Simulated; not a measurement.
Take Zr in the hcp (Mg type) structure (space group P6_3/mmc, No. 194; a = 3.2308 Å, c = 5.1793 Å; relaxed with 0.1 eV smearing) as the base. Axes: x lies along a and z along c of the hexagonal cell.

(Cell as relaxed with PBE.)

Levels (PAW, earlier PAW set): PBE (420 eV, without spin-orbit coupling); r2SCAN (500 eV, no spin-orbit coupling).

Each level relaxes its own structure.

| base | PBE | r2SCAN |
|---|---|---|
| volume per atom | 23.41 Å³ | 23.51 Å³ |
| lattice parameter a | 3.231 Å | 3.244 Å |
| band gap | zero | zero |

Perturbation: the cell is compressed by 0.25 % along x with no lateral relaxation; the atoms relax in the strained cell.

```json
[
 {"quantity": "stress (xx, yy, zz, yz, xz, xy; compression positive)", "PBE": "(0.4, 0.1, 0.2, 0.0, 0.0, 0.0) GPa", "r2SCAN": "…"},
 {"quantity": "band gap", "PBE": "zero", "r2SCAN": "…"},
 {"quantity": "shortest interatomic distance", "PBE": "3.189 Å", "r2SCAN": "…"},
 {"quantity": "energy relative to the base (free energy F)", "PBE": "+0.1 meV/atom", "r2SCAN": "…"}
]
```

Given the PBE results, estimate those of r2SCAN.


- stress (xx, yy, zz, yz, xz, xy; compression positive), r2SCAN: (0.4, 0.2, 0.2, 0.0, 0.0, 0.0) GPa
- band gap, r2SCAN: zero
- shortest interatomic distance, r2SCAN: 3.184 Å
- energy relative to the base (free energy F), r2SCAN: +0.1 meV/atom

PBE's shortest interatomic distance lies 0.005 Å above r2SCAN's (0.2 %); the two agree on the band gap and energy relative to the base. Neither level is exact; r2SCAN is the comparison here, not a measurement.

No phonon test of stability was made. The final runs are not spin-polarised.
